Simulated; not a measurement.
Cells marked so need not be the phases stable at ambient conditions, and some may be hypothetical.

 Where the default PAW files enter, the runs use the earlier of the program's two default sets.

The gap is the functional's own. No spin-orbit coupling. Mid-gap values are interpolated on the energy grid.

A. ZnGeO₃ (R-3, not sure to be the ambient phase, 10 atoms a cell, 10.1 Å³ an atom, -5 GPa at this level), along the normal of (101)
B. SrNiF₆ (R-3m, not sure to be the ambient phase, 8 atoms a cell, 12.0 Å³ an atom), along the normal of (110)
C. KSbO3 (R-3, not sure to be the ambient phase, 10 atoms a cell, 15.4 Å³ an atom), along the normal of (101)
D. NaBH4 (P4_2/nmc, not sure to be the ambient phase, 12 atoms a cell, 8.6 Å³ an atom), along the normal of (110)

Task: Order them by mid-gap decay constant of the slowest evanescent state (highest first) at the level the program with r2SCAN.

Result: D (0.50 1/Å), B (0.46 1/Å), C (0.32 1/Å), A (0.24 1/Å)
